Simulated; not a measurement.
Start from CsCl in the CsCl type structure (space group Pm-3m, No. 221).

```yaml
crystal:
  lattice:
    - [4.20527, 0.00000, 0.00000]
    - [0.00000, 4.20527, 0.00000]
    - [0.00000, 0.00000, 4.20527]
  atoms:
    - { symbol: Cs, position: [0.00000, 0.00000, 0.00000] }
    - { symbol: Cl, position: [0.50000, 0.50000, 0.50000] }
```

Cartesian axes are those of the cell as printed.

Method: PBE (PAW, spin-orbit coupling left out).

It is then changed as follows: tensor shear ε_xy = −3.05 % (engineering shear γ = -0.0610), atoms relaxed at fixed cell.

### Question
Predict the stress tensor and what it implies for the stiffness.

### Answer
Stress of the strained cell less that of the base (GPa, compression positive):
```
   0.09    0.30    0.00
   0.30    0.09    0.00
   0.00    0.00    0.10
```

Then −Δσ/γ with γ = 2ε = -0.0610 gives secant stiffness values (nonlinear terms included at this strain): C66 ≈ 5.0 GPa.

Whether these cells are dynamically stable was not tested.
